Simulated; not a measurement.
Base system: MoTe2 (space group P6_3/mmc, No. 194; a = 3.497 Å, c = 13.696 Å; layered, stacked along the Cartesian z axis). Axes: x lies along a and z along c of the hexagonal cell.

Method: PBE-D3(BJ) (PAW; 420 eV plane waves; without spin-orbit coupling).

Strains are applied to the cell and any free atomic positions relax.

One change was made to it. Results:

The valence-band top at Γ (three highest levels, from the VBM) goes from 0.00, -0.18, -1.01 eV to 0.00, -0.16, -1.05 eV; the energy grows by 3.1 meV/atom.

Question: Which change produced these results?
(A) uniaxial strain ε_xx = +2.40 %
(B) uniaxial strain ε_xx = +1.80 %
(C) uniaxial strain ε_xx = +0.60 %

Answer: B, uniaxial strain ε_xx = +1.80 %. For comparison, the valence-band top at Γ in the other runs: uniaxial strain ε_xx = +2.40 % gives 0.00, -0.15, -1.07 eV; uniaxial strain ε_xx = +0.60 % gives 0.00, -0.17, -1.02 eV.

Spin-orbit coupling, missing from the scalar runs, can matter with Te. The levels and masses belong to the bands next to the band gap. Stability against distortions was not tested. The program warned that a D3 coordination switch lies within reach, so dispersion energies are less smooth here.
